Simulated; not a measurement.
Mg$_{2}$Si under load (space group R-3m), r2SCAN with spin-orbit coupling, rigid bands run with an electronic-structure code. Condition of this run: uniaxial stress along [111] of 1 GPa (compression positive) (the target of the relaxation). Band gap 0.39 eV, N_c = 1.24e19 cm⁻³ and N_v = 2.11e19 cm⁻³ at 300 K, conductivity masses of 0.280 mₑ (electrons) and 0.399 mₑ (holes), from the conductivity averaged over directions. Take k_BT = 0.02585 eV.

Question: What thermal injection velocity √(2k_BT/πm) do the direction-averaged masses give for a ballistic channel?

Answer: 1.02e7 cm/s for electrons and 8.52e6 cm/s for holes, a ratio of √(m_h/m_e) = 1.19, for dilute carriers. Under this stress the masses depend on direction, and along [111] the holes are the lighter carriers, so a real channel's values depend on its orientation.

Question: Find the intrinsic carrier density and the intrinsic Fermi level.

Answer: n_i = √(N_c N_v) exp(−E_g/2k_BT) = 1.62e19 × exp(−7.54) = 8.6e15 cm⁻³. The level lies (k_BT/2) ln(N_v/N_c) = 7 meV from mid-gap (positive towards the conduction band). Each 0.1 eV added to the gap lowers n_i by a factor of 6.9.

Question: What built-in voltage has an abrupt junction with N_A = 1e17 and N_D = 1e18 cm⁻³, all dopants ionised?

Answer: V_bi = E_g/e − (k_BT/e) ln(N_c N_v/(N_A N_D)) = 0.39 − 0.02585 × 7.87 = 0.19 V, for the computed gap.

Rigid bands with the computed gap; masses take one relaxation time for all states.
